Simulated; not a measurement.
Terminations of the (115) surface of silicon, measured from the surface '2 pairs of surface atoms bonded, B on one of 6 surface atoms (three bonds, no cap there), Cl on every dangling bond elsewhere'. Atoms come from or go to: B: alpha boron, C: graphite, Cl: ½ Cl2(g), F: ½ F2(g), Ge: germanium, H: ½ H2(g), P: black phosphorus, S: ⅛ S8(g), Si: silicon. ΔE is the energy of forming the row's surface from that one (negative: more stable at these reservoirs); the vacuum level's shift is aligned on the shared bottom. No zero-point or thermal terms. These are constructed structures in small cells; real faces may alloy, dewet or reconstruct in larger ones, and not all known structures of the face are among them. Slabs of about 16 Å, Fermi-Dirac smearing of 0.025 eV. Bottom of the slabs: built like the top, H on every dangling bond, free. Relaxed from the named starts with such symmetry as they have, on meshes of like density; energies extrapolated to zero smearing; spin only where a row says so; no spin-orbit coupling, no U. Brackets mark spin-polarised runs, whose order is one that fits the cell. Where a second, spin-polarised start was run, the lower counts. A dash marks a value that is undefined for that row (no clear gap, or no work function of a gapped slab) or was not read reliably on its mesh.

Method: PBE (plane waves to 420 eV, PAW).

| surface | atoms added per 1x1 | ΔE per 1x1 (eV) | slab gap (eV) | shift of the vacuum level (eV) |
|---|---|---|---|---|
| 2 pairs of surface atoms bonded, one Cl, on a one-bond Si at depth 0.8 Å [spin, 1.0 μB a cell] | -0.5 B, -2 Cl, +0.5 Si | 4.65 | 0.24 | -0.58 |
| 2 pairs of surface atoms bonded, P on one of 6 surface atoms (three bonds, no cap there), H on every dangling bond elsewhere | -0.5 B, -2.5 Cl, +2.5 H, +0.5 P | 2.93 | 1.20 | -0.94 |
| 2 pairs of surface atoms bonded, H on 5 of 6 dangling bonds, none on a paired Si at depth 1.1 Å [spin, 1.0 μB a cell] | -0.5 B, -2.5 Cl, +2.5 H, +0.5 Si | 3.59 | 0.59 | -1.05 |
| 2 pairs of surface atoms bonded, Ge on the surface atoms and those under them, no caps | -0.5 B, -2.5 Cl, +6 Ge, -5.5 Si | 4.82 | 0.38 | -1.09 |
| 2 pairs of surface atoms bonded, SH on every dangling bond (like top atoms buckled by 0.6 Å) | -0.5 B, -2.5 Cl, +3 H, +3 S, +0.5 Si | 1.06 | 1.18 | -0.65 |
| 2 pairs of surface atoms bonded, Ge on one of 6 surface atoms, no caps | -0.5 B, -2.5 Cl, +0.5 Ge | 5.52 | … | -0.79 |
| 2 pairs of surface atoms bonded, H on 5 of 6 dangling bonds, none on a one-bond Si at depth 0.8 Å [spin, 1.0 μB a cell] | -0.5 B, -2.5 Cl, +2.5 H, +0.5 Si | 3.58 | 0.67 | -1.03 |
| 2 pairs of surface atoms bonded, B on one of 6 atoms under the surface, no caps [spin, 0.9 μB a cell] | -2.5 Cl | … | – | -0.96 |
| 2 pairs of surface atoms bonded, Ge on the surface atoms and those under them, Cl on every dangling bond | -0.5 B, +0.5 Cl, +6 Ge, -5.5 Si | … | 0.98 | 0.51 |
| 2 pairs of surface atoms bonded, F on every dangling bond | -0.5 B, -2.5 Cl, +3 F, +0.5 Si | -7.66 | 1.15 | 0.58 |
| 2 pairs of surface atoms bonded, Ge on all surface atoms, H on every dangling bond | -0.5 B, -2.5 Cl, +3 Ge, +3 H, -2.5 Si | 3.44 | 1.20 | -1.10 |
| 2 pairs of surface atoms bonded, C on one of 6 atoms under the surface, no caps (1 Si–Si bonds formed) | -0.5 B, +0.5 C, -2.5 Cl | 6.47 | 0.38 | -0.77 |

**Question.** Complete the blanks.

**Answer.** 
- 2 pairs of surface atoms bonded, Ge on one of 6 surface atoms, no caps, slab gap (eV): 0.44
- 2 pairs of surface atoms bonded, B on one of 6 atoms under the surface, no caps [spin, 0.9 μB a cell], ΔE per 1x1 (eV): 6.00
- 2 pairs of surface atoms bonded, Ge on the surface atoms and those under them, Cl on every dangling bond, ΔE per 1x1 (eV): -0.29
